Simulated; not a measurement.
**A computed series for Ag2S: pressure series**

Start from Ag$_{2}$S in the anti-fluorite structure (space group Fm-3m, No. 225; a = 6.1913 Å; a model cell, its experimental status unchecked).

Cell and atoms are relaxed at each pressure.

Computed with DFT with r2SCAN, PAW potentials and a 500 eV plane-wave cutoff, no spin-orbit coupling.

```
P (GPa)  V (Å³/atom)
-------  -----------
-2.00         20.380
-1.00         20.065
2.98          19.048
6.98          18.275
15.00         17.130
30.00         15.712
50.00         14.487
75.00         13.446
100.00        12.690
```

A third-order Birch–Murnaghan fit to these points gives V₀ = 19.77 Å³/atom, B₀ = 73 GPa and B₀′ = 5.0. At pressure 100 GPa the volume is 64.2 % of V₀.

The mesh was chosen for an insulator and is coarse for the gapless case. Load acts through the strain it causes; cell and atoms are relaxed under it. Stability against distortions was not tested. Competing high-pressure phases were not computed. All final runs are without spin polarisation. This is not the structure that Ag2S has at room temperature and ambient pressure.
